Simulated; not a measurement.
Consider Bi2TeO2 (space group I4/mmm, No. 139; a = 3.967 Å, c = 12.629 Å; the known layered oxytelluride Bi2O2Te, with the anti-ThCr2Si2 structure).

Computed with DFT with PBEsol, PAW potentials and a 420 eV plane-wave cutoff, no SOC.

For the base:

The pressure is 0.0 GPa and the band gap is zero.

Perturbation: an isotropic linear strain of +3.53 %; the atoms relax in the strained cell.

Q: Estimate the effect on the energy relative to the base.

A: The energy goes up by 50 meV/atom.

Q: Predict the new pressure.

A: The pressure (mean of the normal stresses, compression positive) goes from zero to -6.7 GPa.

Q: Predict the new largest internal atomic displacement.

A: The largest internal atomic displacement amounts to 0.070 Å.

Q: What does the calculation give for the band gap after the change?

A: The band gap stays zero.

With Bi and Te present, leaving out spin-orbit coupling can change the band edges. Whether these cells are dynamically stable was not tested. All final runs are without spin polarisation. Real Bi2O2Te is a narrow-gap semiconductor, so the zero gap of the unstrained crystal is a miss of this level of theory.
